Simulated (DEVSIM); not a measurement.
## Schottky contact on n-type In0.49Ga0.51P

System: Schottky contact on n-type In0.49Ga0.51P, at 300 K.

| layer (left to right) | material | thickness (μm) | Nd (cm⁻³) | τn (s) | τp (s) |
|---|---|---|---|---|---|
| 1 | In0.49Ga0.51P | 2.30 | 2.1e16 | 1.6e-9 | 1.6e-9 |

Left contact: Schottky, work function 5.22 eV, emission velocity 1.7e6 cm/s. Right contact: ohmic. Voltage is applied to the left contact. Recombination: SRH at mid-gap, Auger. Mobility is constant in doping.

Constants are typed, rounded textbook-type inputs, not results; the design itself was drawn at random and stands for no fabricated device. Values at 300 K.

| parameter | In0.49Ga0.51P |
|---|---|
| gap (eV) | 1.89 |
| affinity (eV) | 4 |
| permittivity | 11.8 |
| Nc (cm⁻³) | 9e17 |
| Nv (cm⁻³) | 1.3e19 |
| μn (cm²/Vs) | 1500 |
| μp (cm²/Vs) | 80 |
| Cn (cm⁶/s) | 3e-30 |
| Cp (cm⁶/s) | 3e-30 |

Model (solved in DEVSIM): 1D drift-diffusion, Boltzmann statistics, complete ionisation; no tunnelling, impact ionisation, image-force lowering or self-heating. Metal contacts follow the ideal Schottky-Mott rule: no Fermi-level pinning, no interface dipoles.

The potential step across the device at zero bias is 1.123 V and the largest field in the device at zero bias comes out as 84000 V/cm. The dark forward voltage at 1 A/cm² is 0.900 V and the dark forward voltage at 100 A/cm² is 1.026 V.

Dark reverse current:

```tsv
V (V)	J (A/cm²)
-0.04	-2.1e-14
-0.10	-4.3e-14
-0.20	-7.2e-14
-0.30	-1.0e-13
-0.40	-1.3e-13
-0.60	-1.8e-13
-0.80	-2.2e-13
-1.00	-2.7e-13
-1.30	-3.3e-13
-1.60	-3.8e-13
-2.00	-4.5e-13
```

Dark forward current:

(V (V), J (A/cm²)): (0.05, 5.3e-14); (0.10, 2.0e-13); (0.15, 7.4e-13); (0.20, 3.1e-12); (0.25, 1.6e-11); (0.30, 9.4e-11); (0.35, 6.1e-10); (0.40, 4.1e-9); (0.45, 2.8e-8); (0.50, 1.9e-7); (0.55, 1.3e-6); (0.60, 9.2e-6); (0.65, 6.4e-5); (0.70, 0.00044); (0.75, 0.0030); (0.80, 0.021); (0.85, 0.14); (0.90, 1.00); (0.95, 6.8); (1.00, 43); (1.05, 220); (1.10, 670); (1.15, 1400); (1.20, 2200)
